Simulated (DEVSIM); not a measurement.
Structure: Al/ZrO2/p-Ge capacitor, at 450 K.

```tsv
layer (left to right)	material	thickness (nm)	Na (cm⁻³)
1	ZrO2	5.40	-
2	Ge	5400	1.2e16
```

Metal gate on the left, work function 4.1 eV. Fixed charge at the semiconductor interface 1.5e11 cm⁻² (in units of +e); no interface traps.

The device is made up for the run: typed textbook-type constants, with dimensions and the other settings drawn at random. Values at 300 K; Nc and Nv go as T^1.5, mobilities as T to minus their exponent, the gap by Varshni's rule with the affinity fixed.

```
parameter         ZrO2        Ge
----------------  ----  --------
gap (eV)           5.7     0.664
affinity (eV)      2.6         4
permittivity        25        16
Nc (cm⁻³)            -   1.04e19
Nv (cm⁻³)            -      6e18
Varshni α (eV/K)     -  0.000477
Varshni β (K)        -       235
```

DEVSIM, 1D Poisson equation in equilibrium, Boltzmann statistics, complete ionisation; no quantum confinement or tunnelling. Metal contacts follow the ideal Schottky-Mott rule: no Fermi-level pinning, no interface dipoles.

### Question
Tabulate band edges, carrier densities and field at -0.15 V on the gate.

### Answer
Energies count from the Fermi level of the right contact; mesh points crowd at the junctions.

| x (μm) | Ec (eV) | Ev (eV) | n (cm⁻³) | p (cm⁻³) | field (V/cm) |
|---|---|---|---|---|---|
| 0.000 | 1.650 | -4.050 | < 1e2 | < 1e2 | 1600 |
| 0.001204 | 1.650 | -4.050 | < 1e2 | < 1e2 | 1600 |
| 0.002965 | 1.651 | -4.050 | < 1e2 | < 1e2 | 1600 |
| 0.004620 | 1.651 | -4.049 | < 1e2 | < 1e2 | 1600 |
| 0.006169 | 0.252 | -0.351 | 2.9e16 | 1.3e15 | 19000 |
| 0.008591 | 0.257 | -0.346 | 2.5e16 | 1.5e15 | 18000 |
| 0.01373 | 0.266 | -0.338 | 2.0e16 | 1.8e15 | 16000 |
| 0.03230 | 0.291 | -0.313 | 1.1e16 | 3.5e15 | 11000 |
| 0.06752 | 0.319 | -0.284 | 5.1e15 | 7.3e15 | 5600 |
| 0.1422 | 0.341 | -0.263 | 2.9e15 | 1.3e16 | 1200 |
| 0.3154 | 0.346 | -0.257 | 2.5e15 | 1.4e16 | 26 |
| 0.9244 | 0.346 | -0.257 | 2.5e15 | 1.5e16 | ≈ 0 |
| 2.079 | 0.346 | -0.257 | 2.5e15 | 1.5e16 | ≈ 0 |
| 3.782 | 0.346 | -0.257 | 2.5e15 | 1.5e16 | ≈ 0 |
| 4.857 | 0.346 | -0.257 | 2.5e15 | 1.5e16 | ≈ 0 |
| 5.163 | 0.346 | -0.257 | 2.5e15 | 1.5e16 | ≈ 0 |
| 5.295 | 0.346 | -0.257 | 2.5e15 | 1.5e16 | ≈ 0 |
| 5.357 | 0.346 | -0.257 | 2.5e15 | 1.5e16 | ≈ 0 |
| 5.390 | 0.346 | -0.257 | 2.5e15 | 1.5e16 | ≈ 0 |
| 5.399 | 0.346 | -0.257 | 2.5e15 | 1.5e16 | ≈ 0 |
| 5.403 | 0.346 | -0.257 | 2.5e15 | 1.5e16 | ≈ 0 |
| 5.405 | 0.346 | -0.257 | 2.5e15 | 1.5e16 | ≈ 0 |
